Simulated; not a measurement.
Starting geometry of a relaxation of a model of amorphous Ge-Sb-Te (Ge₂₅Sb₁₀Te₁₅), as a machine-learned potential (CHGNet) left it. It is a model cell: composition and starting density were chosen by hand, and all elements were melted together.

```
Ge5Sb2Te3
1.0
   11.25513     0.00000     0.00000
    0.00000    11.25513     0.00000
    0.00000     0.00000    11.25513
Ge Sb Te
25 10 15
Direct
  0.57098   0.06341   0.36108
  0.68164   0.80602   0.59402
  0.74921   0.51492   0.77575
  0.34263   0.43242   0.17001
  0.97018   0.00448   0.15287
  0.74986   0.77502   0.23408
  0.77592   0.08609   0.07897
  0.42847   0.33242   0.62639
  0.84838   0.53958   0.43840
  0.48481   0.57332   0.87555
  0.05857   0.18621   0.25071
  0.63357   0.39415   0.93009
  0.51303   0.10970   0.57687
  0.76348   0.75345   0.99984
  0.08087   0.63989   0.20342
  0.97110   0.55282   0.78290
  0.20705   0.51188   0.34925
  0.42283   0.63093   0.09194
  0.09606   0.24829   0.02684
  0.97498   0.82252   0.28217
  0.64619   0.71820   0.80326
  0.15159   0.24995   0.69193
  0.65732   0.20898   0.22005
  0.85828   0.04939   0.77782
  0.22101   0.72832   0.03891
  0.65538   0.45371   0.56321
  0.16743   0.43077   0.86500
  0.31935   0.56121   0.69845
  0.28192   0.94664   0.13256
  0.19959   0.75153   0.40591
  0.86155   0.26087   0.93920
  0.09899   0.00965   0.95111
  0.30306   0.95292   0.54142
  0.51330   0.86587   0.22587
  0.85973   0.30987   0.31563
  0.04208   0.39451   0.50129
  0.36185   0.16452   0.78479
  0.95812   0.45354   0.11016
  0.33633   0.78134   0.81544
  0.65173   0.96016   0.91506
  0.66298   0.55482   0.12362
  0.99060   0.76288   0.91125
  0.91578   0.71181   0.58964
  0.78545   0.96066   0.40955
  0.47097   0.25257   0.06978
  0.45300   0.42486   0.38378
  0.27310   0.11451   0.33585
  0.06002   0.03417   0.63279
  0.72621   0.21176   0.64070
  0.47264   0.75549   0.46125
```

Calculation: PBE-D3(BJ), scalar-relativistic without spin-orbit coupling, PAW (unnamed code default set, large-core Te) (plane waves to 420 eV). Sampling: one k-point at (1/4, 1/4, 1/4); Fermi-Dirac width 0.05 eV; no spin polarisation. The cell may change its volume and shape.

Bonds are counted up to Ge-Ge 2.85 Å, Ge-Sb 3.12 Å, Ge-Te 3.18 Å, Sb-Sb 3.34 Å, Sb-Te 3.42 Å, Te-Te 3.31 Å.

Question: What does the relaxation do?

Answer: The energy falls by 182 meV/atom in 71 steps, and the largest force component goes from 0.95 to 0.022 eV/Å. Self-consistency was reached. The volume changes by -9.7 %, to 1287.1 Å³ (the energy change holds a step of up to some meV/atom where a fresh plane-wave basis is taken at the new cell). Stress components of up to 0.0 GPa stay. Mean coordination at one set of cut-offs (metal atoms count anions alone where O, N, F or Cl are present): Ge 4.48 to 4.40, Sb 4.50 to 5.50, Te 3.53 to 4.20.

Question: How do the atoms move (Å, apart from the cell's own change and a common shift)?

Answer: 
| atom | dx | dy | dz |
|---|---|---|---|
| Sb31 | -1.36 | -1.68 | -0.92 |
| Te40 | -0.95 | -1.11 | 1.30 |
| Te45 | -0.31 | -1.73 | 0.83 |
| Ge2 | 1.58 | 0.63 | 0.39 |
| Te38 | 0.12 | -0.70 | -1.37 |
| Te41 | -0.24 | -1.50 | 0.19 |
| Sb34 | -0.29 | -1.44 | 0.18 |
| Te49 | 0.92 | 0.76 | -0.87 |
| Te39 | -1.19 | 0.82 | 0.11 |
| Sb35 | 0.33 | 1.18 | -0.72 |
| Ge19 | 0.43 | 0.51 | 1.07 |
| Sb26 | -0.26 | 1.21 | 0.14 |
| Ge22 | 0.96 | 0.62 | -0.33 |
| Ge14 | -0.45 | -0.94 | 0.56 |
| Sb29 | -0.14 | -0.50 | 1.03 |
| Ge21 | -0.08 | 0.85 | -0.75 |
| Ge18 | -0.39 | -0.69 | -0.81 |
| Ge4 | 0.36 | -0.80 | -0.70 |
| Ge15 | -0.37 | -0.14 | -1.04 |
| Ge24 | 1.07 | 0.07 | 0.18 |
| Ge13 | 0.77 | 0.66 | 0.30 |
| Te50 | 0.11 | 0.82 | 0.64 |
| Te42 | -1.01 | 0.13 | 0.14 |
| Sb28 | -0.30 | 0.84 | -0.48 |
| Te47 | 0.43 | 0.44 | 0.80 |
| Ge12 | -0.06 | -0.89 | -0.45 |
| Ge16 | -0.57 | -0.53 | -0.54 |
| Sb33 | -0.11 | 0.46 | 0.79 |
| Te37 | 0.08 | 0.35 | 0.84 |
| Te48 | 0.01 | 0.84 | -0.31 |
| Te46 | -0.37 | 0.70 | -0.34 |
| Te43 | 0.82 | -0.16 | -0.04 |
| Sb32 | 0.43 | 0.57 | 0.40 |
| Sb27 | -0.05 | 0.66 | -0.47 |
| Ge17 | -0.16 | 0.24 | -0.75 |
| Te36 | 0.62 | 0.16 | -0.41 |
| Ge6 | -0.11 | -0.39 | 0.63 |
| Ge3 | -0.44 | 0.03 | 0.59 |
| Ge9 | -0.51 | 0.48 | -0.18 |
| Ge11 | 0.21 | -0.14 | 0.62 |
| Ge10 | 0.01 | 0.04 | -0.64 |
| Ge5 | -0.01 | -0.46 | -0.40 |
| Ge8 | 0.40 | 0.43 | 0.05 |
| Ge23 | 0.40 | 0.02 | 0.43 |
| Ge1 | -0.22 | -0.30 | 0.41 |
| Ge20 | -0.01 | -0.39 | -0.24 |
| Ge7 | -0.16 | -0.35 | 0.16 |
| Sb30 | -0.15 | 0.21 | 0.20 |
| Te44 | 0.10 | 0.21 | -0.03 |
| Ge25 | 0.09 | -0.09 | -0.18 |
